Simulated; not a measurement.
Results of PBEsol (PAW) for CrN (F-43m, No. 216; start mp-1018157).

Run with plane-wave cutoff 500 eV, 16×16×16 k mesh, Fermi–Dirac smearing 0.05 eV, spin-polarised start, scalar-relativistic PAW data made under PBE.

Cell (relaxed at this level):

```
CELL_PARAMETERS angstrom
      0.00000     2.16535     2.16535
      2.16535     0.00000     2.16535
      2.16535     2.16535     0.00000
ATOMIC_POSITIONS crystal
  Cr 0.25000 0.25000 0.25000
  N  0.00000 0.00000 0.00000
```

**Question.** What does this level give for the magnetic moment (largest site, within a sphere)?

**Answer.** 
- magnetic moment (largest site, within a sphere) = 1.44 μB

The run finds no gap.

Note: the magnetic order was assumed (ferromagnetic, with one Cr per cell), not searched for or taken from measurement; the relaxation could not lower the start's symmetry, so the cell can be a saddle point above a distorted one.

Moments are spin moments.

The computed numbers hold no vibrational or temperature effects.

This zinc-blende cell, from the Materials Project, is a hypothetical phase of CrN. Bulk CrN has the rock-salt structure, and orders antiferromagnetically at low temperature with a slight distortion.
